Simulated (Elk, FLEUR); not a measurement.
An Elk input for a self-consistent single point of CaAs₂Ru₂ (I4/mmm, 5 atoms in the cell) (DFT, PBEsol, all-electron FP-LAPW, Elk's shipped species files, LAPW+lo basis):

```
tasks
  0

xctype
  22

rgkmax
  7.5

gmaxvr
  16.0

nxoapwlo
  1

stype
  3

swidth
  0.00367493

scale
  1.889726125

avec
   -2.1053900000    2.1053900000    5.2408860000
    2.1053900000   -2.1053900000    5.2408860000
    2.1053900000    2.1053900000   -5.2408860000

atoms
  3   : nspecies
  'Ca.in'   : spfname
  1   : natoms; atposl, bfcmt below
  0.0000000000  0.0000000000  0.0000000000    0.0 0.0 0.0
  'As.in'   : spfname
  2   : natoms; atposl, bfcmt below
  0.3659400000  0.3659400000  0.0000000000    0.0 0.0 0.0
  0.6340600000  0.6340600000  0.0000000000    0.0 0.0 0.0
  'Ru.in'   : spfname
  2   : natoms; atposl, bfcmt below
  0.2500000000  0.7500000000  0.5000000000    0.0 0.0 0.0
  0.7500000000  0.2500000000  0.5000000000    0.0 0.0 0.0

ngridk
  6 6 6
```

Task: Write the same calculation as an input for FLEUR.

Result: This is the input that was run; spellings and numerical settings could be chosen otherwise.

Input of the input generator:

```
Ca(AsRu)2 crystal
&input film=f /
-3.9786104855 3.9786104855 9.9038391904
3.9786104855 -3.9786104855 9.9038391904
3.9786104855 3.9786104855 -9.9038391904
1.0
1.0 1.0 1.0

5
20 0.0000000000 0.0000000000 0.0000000000
33 0.3659400000 0.3659400000 0.0000000000
33 0.6340600000 0.6340600000 0.0000000000
44 0.2500000000 0.7500000000 0.5000000000
44 0.7500000000 0.2500000000 0.5000000000

&comp jspins=1 /
&exco xctyp='PBEs' /
&kpt div1=6 div2=6 div3=6 gamma=t /
&end /
```

```xml
<?xml version="1.0" encoding="UTF-8" standalone="no"?>
<fleurInput fleurInputVersion="0.39">
   <comment>
      Ca(AsRu)2 crystal                                                                                   
   </comment>
   <calculationSetup>
      <cutoffs Kmax="3.8" Gmax="15.2" GmaxXC="15.2" numbands="0"/>
      <scfLoop itmax="60" minDistance="0.00001" maxIterBroyd="15" imix="Anderson" alpha="0.05" precondParam="0.0" spinf="2.0"/>
      <coreElectrons ctail="T" frcor="F" kcrel="0" coretail_lmax="0"/>
      <xcFunctional name="PBEs" relativisticCorrections="F"/>
      <magnetism jspins="1"/>
      <soc l_soc="F" theta="0.0" phi="0.0" spav="F"/>
      <expertModes spex="0" secvar="F"/>
      <geometryOptimization l_f="T" forcealpha="1.0" forcemix="BFGS" epsdisp="0.00001" epsforce="0.00001"/>
      <ldaU l_linMix="F" mixParam="0.05" spinf="1.0"/>
   </calculationSetup>
   <cell>
      <bzIntegration valenceElectrons="68.0" mode="hist" fermiSmearingEnergy="0.00367493">
         <kPointListSelection listName="default-1"/>
         <!-- k-points included here -->
         <xi:include xmlns:xi="http://www.w3.org/2001/XInclude" href="kpts.xml"> </xi:include>
      </bzIntegration>
      <!-- symmetry operations included here -->
      <xi:include xmlns:xi="http://www.w3.org/2001/XInclude" href="sym.xml"> </xi:include>
      <bulkLattice scale="1.0">
         <bravaisMatrix>
            <row-1>   -3.9786104855000000     3.9786104855000000     9.9038391903999994</row-1>
            <row-2>    3.9786104855000000    -3.9786104855000000     9.9038391903999994</row-2>
            <row-3>    3.9786104855000000     3.9786104855000000    -9.9038391903999994</row-3>
         </bravaisMatrix>
      </bulkLattice>
   </cell>
   <atomSpecies>
      <species name="Calcium (Ca)" element="Ca" atomicNumber="20">
         <mtSphere radius="2.63" gridPoints="925" logIncrement="0.013"/>
         <atomicCutoffs lmax="10" lnonsphr="8"/>
         <electronConfig flipSpins="F">
            <coreConfig>(1s1/2) (2s1/2) (2p1/2) (2p3/2)</coreConfig>
            <valenceConfig>(3s1/2) (3p1/2) (3p3/2) (4s1/2)</valenceConfig>
         </electronConfig>
         <energyParameters s="4" p="4" d="3" f="4"/>
         <lo type="SCLO" l="0" n="3" eDeriv="0"/>
         <lo type="SCLO" l="1" n="3" eDeriv="0"/>
      </species>
      <species name="Arsenic (As)" element="As" atomicNumber="33">
         <mtSphere radius="2.10" gridPoints="741" logIncrement="0.017"/>
         <atomicCutoffs lmax="8" lnonsphr="6"/>
         <electronConfig flipSpins="F">
            <coreConfig>(1s1/2) (2s1/2) (2p1/2) (2p3/2) (3s1/2) (3p1/2) (3p3/2)</coreConfig>
            <valenceConfig>(4s1/2) (3d3/2) (3d5/2) (4p1/2) (4p3/2)</valenceConfig>
            <stateOccupation state="(4p1/2)" spinUp="0.5" spinDown="0.5"/>
            <stateOccupation state="(4p3/2)" spinUp="1.0" spinDown="1.0"/>
         </electronConfig>
         <energyParameters s="4" p="4" d="3" f="4"/>
         <lo type="HELO" l="2" n="4" eDeriv="0"/>
      </species>
      <species name="Ruthenium (Ru)" element="Ru" atomicNumber="44">
         <mtSphere radius="2.10" gridPoints="741" logIncrement="0.017"/>
         <atomicCutoffs lmax="8" lnonsphr="6"/>
         <electronConfig flipSpins="F">
            <coreConfig>(1s1/2) (2s1/2) (2p1/2) (2p3/2) (3s1/2) (3p1/2) (3p3/2) (4s1/2) (3d3/2) (3d5/2)</coreConfig>
            <valenceConfig>(4p1/2) (4p3/2) (5s1/2) (4d3/2) (4d5/2)</valenceConfig>
            <stateOccupation state="(5s1/2)" spinUp="0.5" spinDown="0.5"/>
            <stateOccupation state="(4d3/2)" spinUp="1.4" spinDown="1.4"/>
            <stateOccupation state="(4d5/2)" spinUp="2.1" spinDown="2.1"/>
         </electronConfig>
         <energyParameters s="5" p="5" d="4" f="4"/>
         <lo type="SCLO" l="1" n="4" eDeriv="0"/>
      </species>
   </atomSpecies>
   <atomGroups>
      <atomGroup species="Calcium (Ca)">
         <relPos label="                   1">.0000000000 .0000000000 .0000000000</relPos>
         <force calculate="T" relaxXYZ="TTT"/>
      </atomGroup>
      <atomGroup species="Arsenic (As)">
         <relPos label="                   2">.3659400000 .3659400000 .0000000000</relPos>
         <relPos label="                   3">-.3659400000 -.3659400000 .0000000000</relPos>
         <force calculate="T" relaxXYZ="TTT"/>
      </atomGroup>
      <atomGroup species="Ruthenium (Ru)">
         <relPos label="                   4">1.000/4.000 -1.000/4.000 1.000/2.000</relPos>
         <relPos label="                   5">-1.000/4.000 1.000/4.000 1.000/2.000</relPos>
         <force calculate="T" relaxXYZ="TTT"/>
      </atomGroup>
   </atomGroups>
   <output dos="F" band="F" slice="F">
      <checks vchk="F" cdinf="F"/>
      <bandDOS minEnergy="-.5*Htr" maxEnergy="0.5*Htr" sigma="0.015" storeEVData="T"/>
      <vacuumDOS vacdos="F" integ="F" star="F" nstars="0" locx1="0.0" locy1="0.0" locx2="0.0" locy2="0.0" nstm="0" tworkf="0.0"/>
      <unfoldingBand unfoldBand="F" supercellX="1" supercellY="1" supercellZ="1"/>
      <plotting iplot="0" polar="F">
         <plot TwoD="T" vec1="  1.0  0.0  0.0" vec2="  0.0  1.0  0.0" vec3="  0.0  0.0  1.0" zero="  0.0  0.0  0.0" file="plot"/>
      </plotting>
      <chargeDensitySlicing numkpt="0" minEigenval="0.0" maxEigenval="0.0" nnne="0" pallst="F"/>
      <specialOutput eonly="F"/>
      <magneticCircularDichroism mcd="F" energyLo="-10.0" energyUp="0.0"/>
   </output>
  <!-- We include the file relax.xml here to enable relaxations (see documentation) -->
  <xi:include xmlns:xi="http://www.w3.org/2001/XInclude" href="relax.xml"> <xi:fallback/> </xi:include>
</fleurInput>
```

Basis, cutoffs, solver keys and any potentials are the target program's own. This input uses DFT, PBEsol, all-electron FLAPW (FLEUR), scalar-relativistic valence.

The starting cell comes from a database of computed structures (which also holds hypothetical and non-ambient phases and stackings), without a prior relaxation at this level. Its lattice was rescaled by a random factor within 2.5 % of one.
